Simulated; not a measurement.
## Effective masses and thermopower of TiO2 under load (space group I4_1/amd)

Given:

```yaml
crystal:
  lattice:
    - [-1.86918, 1.86918, 4.49589]
    - [1.86918, -1.86918, 4.49589]
    - [1.86918, 1.86918, -4.49589]
  atoms:
    - { symbol: Ti, position: [0.00000, 0.00000, 0.00000] }
    - { symbol: Ti, position: [0.75000, 0.25000, 0.50000] }
    - { symbol: O, position: [0.96575, 0.46575, 0.50000] }
    - { symbol: O, position: [0.21575, 0.21575, 0.00000] }
    - { symbol: O, position: [0.78425, 0.78425, 0.00000] }
    - { symbol: O, position: [0.53425, 0.03425, 0.50000] }
```

Method: PBEsol, rigid bands (plane waves, PAW, scalar-relativistic). Condition of this run: hydrostatic pressure 15 GPa (the target of the relaxation). Cell: cell and atoms relaxed with PBEsol, then loaded as said.

- band gap = 1.93 eV
- electron conductivity mass (300 K, dilute) = 0.36 (x), 0.36 (y), 3.4 (z) mₑ
- hole conductivity mass (300 K, dilute) = 1.72 (x), 1.72 (y), 1.26 (z) mₑ
- effective density of states N_c (300 K) = 1.6e19 cm⁻³
- effective density of states N_v (300 K) = 1.8e20 cm⁻³
- density-of-states mass, electrons = 0.74 mₑ
- density-of-states mass, holes = 3.7 mₑ
- Seebeck coefficient, n-type 1e19 cm⁻³, 300 K = -261 μV/K
- best n-type power factor at 300 K for τ = 10 fs (best axis; densities from 1e16 to 1e21 cm⁻³ tried, whether or not they can be reached) = 7.0 μW/(cm·K²) at 3e19 cm⁻³, and practically the same at 1e20 cm⁻³
- Seebeck coefficient, p-type 1e19 cm⁻³, 300 K = 460 μV/K

Rigid bands; masses and Seebeck coefficients take one relaxation time τ for all states and one kind of carrier; polarons and phonon drag are left out. Spin-orbit coupling is left out; where it splits the top of the valence band, N_v and the p-type Seebeck coefficient come out somewhat high without it.

TiO2 under load (space group I4_1/amd) is not the form stable at room temperature and pressure; it is anatase, which is metastable. Under pressure real anatase turns into denser forms, so at 15 GPa this cell is anatase held in its own structure.
